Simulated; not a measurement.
Relaxed 54-atom cells of (Ga,In)P in the zinc blende type, of low symmetry and near-random order, with the end members in the same type and cell. Here −b is the interaction parameter Ω of a regular solution. Left out are ordered and sheared cells and those that changed their type; one cell stands for each fraction.

Level of theory: PBE (plane waves to 420 eV, PAW). Scalar-relativistic, without spin–orbit coupling; PBE gaps are too small against experiment.

```csv
cell,fraction of In,mixing enthalpy (meV a mixed site)
GaP,0,0
Ga5In4P9,0.4444,52
GaIn2P3,0.6667,withheld
GaIn8P9,0.8889,19
InP,1,0
```

Fit y = y0 + (y1 − y0) x − b x (1 − x), with y0 and y1 the end rows to the rows shown by least squares, with x the second column and y the third, and predict the withheld row.

The fit gives b = -208, with a root-mean-square miss of 0.8 on the rows shown. At x = 0.6667 it predicts 46; the run gives 46, a miss of 0.
